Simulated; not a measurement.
Data:

```yaml
crystal:
  lattice:
    - [3.67781, 0.00000, 0.00000]
    - [-1.83890, 3.12262, 0.00000]
    - [0.00000, 0.00000, 5.76762]
  atoms:
    - { symbol: Hf, position: [0.00000, 0.00000, 0.00000] }
    - { symbol: S, position: [0.33477, 0.66954, 0.24982] }
    - { symbol: S, position: [0.66523, 0.33046, 0.75018] }
```

No spin polarisation.

Level of theory: PBE-D3(BJ), PAW, 420 eV (scalar-relativistic without spin-orbit coupling). k-mesh 11×11×6 (Γ-centred); smearing 0.05 eV (Fermi–Dirac).

Problem. What is the computed gap character?

Solution. Indirect, Γ → L₂.

Problem. What is the computed band gap?

Solution. 0.91 eV.

Problem. What stress (xx, yy, zz, yz, xz, xy; compression positive) does the calculation give?

Solution. (-2.72, -0.51, -0.15, 0.07, 0.00, 0.00) GPa.

With Hf present, leaving out spin-orbit coupling can change the band edges. The cells carry an imposed strain or load. No phonon test of stability was made. The cell was made from HfS2 in the CdI2 type structure (space group P-3m1, No. 164; layered, stacked along the Cartesian z axis) by this change: uniaxial strain ε_xx = +2.00 %.
